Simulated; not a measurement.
**Input and output of a self-consistent single point for LaTaO4 (Cmc2_1, 12 atoms in the cell) (unnamed code)**

Method of the run: PBEsol, default PAW files made with PBE (plane waves; the unnamed code).

The input file:

Unnamed-code input:
```yaml
crystal:
  lattice:
    - [1.968060, -7.380513, 0.000000]
    - [1.968060, 7.380513, 0.000000]
    - [0.000000, 0.000000, 5.634310]
  atoms:
    - { symbol: La, position: [0.830990, 0.169010, 0.176800] }
    - { symbol: La, position: [0.169010, 0.830990, 0.676800] }
    - { symbol: Ta, position: [0.584330, 0.415670, 0.209400] }
    - { symbol: Ta, position: [0.415670, 0.584330, 0.709400] }
    - { symbol: O, position: [0.696140, 0.303860, 0.415200] }
    - { symbol: O, position: [0.303860, 0.696140, 0.915200] }
    - { symbol: O, position: [0.665480, 0.334520, 0.944900] }
    - { symbol: O, position: [0.334520, 0.665480, 0.444900] }
    - { symbol: O, position: [0.530640, 0.469360, 0.550500] }
    - { symbol: O, position: [0.469360, 0.530640, 0.050500] }
    - { symbol: O, position: [0.086340, 0.913660, 0.250000] }
    - { symbol: O, position: [0.913660, 0.086340, 0.750000] }
basis:
  ecutwfc: 420.0
kpoints:
  mp_grid:
    grid: [6, 6, 4]
hamiltonian:
  xc: pbesol
  pseudopotentials:
    kind: paw
scf:
  occupations:
    method: fermi_dirac
    width: 0.1
output:
  forces: true
  eigenvalues: true
  stress: true
```

The program printed (abridged):

```
Pseudopotentials: kind: paw
Pseudopotential: La, paw, valence charge 11
Pseudopotential: Ta, paw, valence charge 13
Pseudopotential: O, paw, valence charge 6
Crystal: 12 atoms, lattice volume = 163.680 Å³
Basis set: ecut = 420 eV, 3225 PW (Γ), exchange–correlation on 108×108×80 points (8 copies of the dense FFT grid, shifted against one another)
Bands: 60, of which v1, the nominal top of the filled ones, is band 48 counted from 1 (47 counted from 0)
Symmetry: 4 space group operations
Space group: Cmc21 (ITA 36), of the structure as read, at distance tolerance 5.5e-5 Å
k-points: 39 of 144 (time reversal used)
PAW frozen core: La, regenerated for the run's functional, and the local potential with it
PAW frozen core: Ta, regenerated for the run's functional, and the local potential with it
PAW frozen core: O, regenerated for the run's functional, and the local potential with it
Initial density: superposition of atomic densities (neutral atoms: chi_scale 0, normalization atom), corrected by the library's trained network
Initial wavefunctions: pseudopotential atomic-orbital guess
Eigensolver: davidson
Functional: x = pbesol(κ = 0.804, μ = 0.12345679012345678), c = pbesol(β = 0.046)
SCF iter   1: F=—  HF=-36441.284570 eV  |F-HF|=—  |Δ(HF+E_count)|=         —  Δρ=1.76e-2  dr2=4.45e-1  ethr=1.77e-3  ⟨swp⟩=4.4  Hψ=8515  notcnv=0
all-band conjugate gradients solve this SCF's bands
preconditioner: auto → Resta (q_TF=auto, 2.496 Å⁻¹)
SCF iter   2: F=—  HF=-36441.189416 eV  |F-HF|=—  |Δ(HF+E_count)|=   9.52e-2  Δρ=4.67e-3  dr2=2.26e-2  ethr=4.64e-4  ⟨swp⟩=3.0  Hψ=4960  notcnv=0
SCF iter   3: F=—  HF=-36441.185355 eV  |F-HF|=—  |Δ(HF+E_count)|=   4.06e-3  Δρ=1.38e-3  dr2=2.10e-3  ethr=2.36e-5  ⟨swp⟩=2.0  Hψ=3974  notcnv=0
SCF iter   4: F=—  HF=-36441.186095 eV  |F-HF|=—  |Δ(HF+E_count)|=   7.40e-4  Δρ=7.02e-4  dr2=6.85e-4  ethr=2.19e-6  ⟨swp⟩=2.3  Hψ=4206  notcnv=0
SCF iter   5: F=—  HF=-36441.185999 eV  |F-HF|=—  |Δ(HF+E_count)|=   9.66e-5  Δρ=1.47e-4  dr2=3.96e-5  ethr=7.14e-7  ⟨swp⟩=2.0  Hψ=3335  notcnv=0
SCF iter   6: F=—  HF=-36441.185923 eV  |F-HF|=—  |Δ(HF+E_count)|=   7.55e-5  Δρ=6.53e-5  dr2=1.10e-5  ethr=4.13e-8  ⟨swp⟩=2.0  Hψ=4212  notcnv=0
SCF iter   7: F=—  HF=-36441.185922 eV  |F-HF|=—  |Δ(HF+E_count)|=   1.26e-6  Δρ=2.84e-5  dr2=1.89e-6  ethr=1.14e-8  ⟨swp⟩=2.2  Hψ=3109  notcnv=0
SCF iter   8: F=—  HF=-36441.185922 eV  |F-HF|=—  |Δ(HF+E_count)|=   1.89e-7  Δρ=1.40e-5  dr2=2.81e-7  ethr=1.97e-9  ⟨swp⟩=2.0  Hψ=4135  notcnv=0
SCF iter   9: F=-36441.185922 eV  HF=-36441.185922 eV  |F-HF|=1.91e-8  |Δ(HF+E_count)|=   1.28e-8  Δρ=5.52e-6  dr2=4.91e-8  ethr=1.04e-10  ⟨swp⟩=8.8  Hψ=11034  notcnv=0
SCF 1 converged in 9 iterations: F = -36441.185922 eV  dr2 = 4.91e-8
SCF converged after 9 iterations
Free energy (F): -36441.185922 eV
Harris-Foulkes:  -36441.185922 eV  (|F-HF|=1.91e-8)
Internal energy: -36441.185922 eV  (E = F + TS)
E sigma→0 (E₀):  -36441.185922 eV
Entropy (-TS):   -0.000000 eV (-0.000 meV/atom)
Fermi energy:    11.241701 eV
--- Per-component energies (eV) ---
  E_band       = -413.946827
  E_kinetic    = 2509.308303
  E_local      = -5226.593406  (includes V_loc(G=0)·N_el)
  E_nonlocal   = 616.493739
  E_hartree    = 1892.700510
  E_xc         = -1293.181618
  E_vxc        = -1449.470869  (∫ρ·V_xc dr)
  E_paw        = -28423.624064  (= ΣΔE_a)
  E_vpaw       = -649.103586  (= ΣTr[D̂ρ^β])
  E_aug_tail   = 0.019762  (compensation charges beyond the density's cutoff)
  E_ewald      = -6517.357762
  E_core_change = 1.048615  (= ΣΔE_core)
  E_smearing   = -0.000000  (= −TS)
  E_closure    = 0.000000  (closes the sum)
  Σ components = -36441.185922   (vs F -36441.185922, Δ=0.00e0)
--- Forces (eV/Å), atoms counted from 1 ---
  atom   1  La     0.00000000     0.47432614    -0.59054060
  atom   2  La     0.00000000    -0.47432614    -0.59054060
  atom   3  Ta    -0.00000000    -0.59768471     0.48463512
  atom   4  Ta    -0.00000000     0.59768471     0.48463512
  atom   5  O      0.00000000    -0.51383164     0.38973140
  atom   6  O      0.00000000     0.51383164     0.38973140
  atom   7  O      0.00000000     0.24356517    -0.11213258
  atom   8  O      0.00000000    -0.24356517    -0.11213258
  atom   9  O      0.00000000     0.06467287     0.11309080
  atom  10  O      0.00000000    -0.06467287     0.11309080
  atom  11  O     -0.00000000     0.17334164    -0.28476630
  atom  12  O      0.00000000    -0.17334164    -0.28476630
  max |Σ_I F_I| component: 3.57e-5 eV/Å
--- Stress (GPa, compression-positive) ---
       -1.749044       0.000000       0.000000
        0.000000      -1.278548       0.000000
        0.000000       0.000000      -1.885841
  P = ⅓ Tr σ = -1.6378 GPa (-16.378 kbar)
  The stress holds the Pulay correction. Without it, at fixed plane waves, as pw.x and ABINIT print it: P = -2.2593 GPa
--- Band table (eV; the first three rows and the last of 39) ---
  k-point 0: bands = ["-57.5445", "-57.5430", "-24.2302", "-24.2264", "-24.1613", "-24.1540", "-24.1498", "-24.1484", "-20.4977", "-20.4269", "-7.9038", "-7.7740", "-7.5094", "-7.3036", "-6.8251", "-6.6988", "-6.6501", "-6.6174", "-4.1085", [...]
  k-point 1: bands = ["-57.5443", "-57.5432", "-24.2318", "-24.2280", "-24.1581", "-24.1532", "-24.1512", "-24.1492", "-20.4857", "-20.4357", "-7.9763", "-7.9033", "-7.3502", "-7.2566", "-6.9566", "-6.7506", "-6.5388", "-6.4809", "-4.0865", [...]
  k-point 2: bands = ["-57.5437", "-57.5437", "-24.2315", "-24.2315", "-24.1538", "-24.1538", "-24.1512", "-24.1512", "-20.4592", "-20.4592", "-8.0159", "-8.0159", "-7.1899", "-7.1899", "-6.9655", "-6.9655", "-6.4006", "-6.4006", "-4.0392", [...]
  k-point 38: bands = ["-57.5437", "-57.5437", "-24.2326", "-24.2326", "-24.1528", "-24.1528", "-24.1512", "-24.1512", "-20.4586", "-20.4586", "-8.1001", "-8.1001", "-7.2393", "-7.2393", "-6.7642", "-6.7642", "-6.4102", "-6.4102", "-4.0814", [...]
```

The run converged in 9 iterations.

The starting cell comes from a database of published, mostly measured structures (it also holds non-ambient and calculated ones), without a prior relaxation at this level. Its lattice was rescaled by a random factor within 2.5 % of one. Spin-orbit coupling is off. The unnamed code's pressure includes its estimate of the finite-basis (Pulay) stress. Without the estimate this run gives -2.26 GPa.

Cost on one core of a shared machine: roughly 70 s.
